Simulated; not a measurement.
We look at the strain energy of Si, cell A over cell B. The value is E(A) − E(B), in meV per atom.

A: Si (diamond, strained to Imma symmetry), 4 atoms in the cell: lattice held at the given values, k-point mesh 5×7×8 on the run's own vectors.
```xyz
4
Lattice="5.7660 0.0000 0.0000 0.0000 4.0772 0.0000 0.0000 0.0000 3.6172" Properties=species:S:1:pos:R:3 pbc="T T T"
Si     0.0386     0.0000     0.0000
Si     1.4029     2.0386     0.0000
Si     2.9216     2.0386     1.8086
Si     4.2859     4.0772     1.8086
```

B: Si (diamond, Fd-3m), 2 atoms in the cell, k-point mesh 10×10×10 on the run's own vectors.
```
CELL_PARAMETERS angstrom
      0.00000     2.73499     2.73499
      2.73499     0.00000     2.73499
      2.73499     2.73499     0.00000
ATOMIC_POSITIONS crystal
  Si 0.75000 0.75000 0.75000
  Si 0.50000 0.50000 0.50000
```

Plane-wave PAW calculations with the program, its default PAW set, cutoff 420 eV, 500 eV for r2SCAN. The structures are at rest with PBE, within the held lattices; other levels are single points on them. HSE06 runs on coarser k-point meshes, mended by the PBE difference between the two meshes. Neutral cells; Fermi-Dirac smearing of at most 0.05 eV in the solids, energies taken to zero width. The lattices are those relaxed with PBE or held as stated, so at other levels the solids can be strained, which adds to the spread. A dispersion term (D3(BJ), or D4 for r2SCAN) was computed beside these levels and is taken off wherever the name lacks it. Static lattices, no vibrational contributions. A is strained diamond, not a polymorph of its own, and stays strained only because its lattice is held.

Task: What is the computed value (r2SCAN)?

Result: 110 meV/atom for A less B, so Si (diamond, Fd-3m) (B) lies lower.

Task: What do the other levels give, and how wide is the spread?

Result: 
```
Level  value (meV/atom)  less r2SCAN
-----  ----------------  -----------
PBE                  95          -15
HSE06               112            2
```

The levels span 17 meV/atom, from PBE (95) to HSE06 (112).
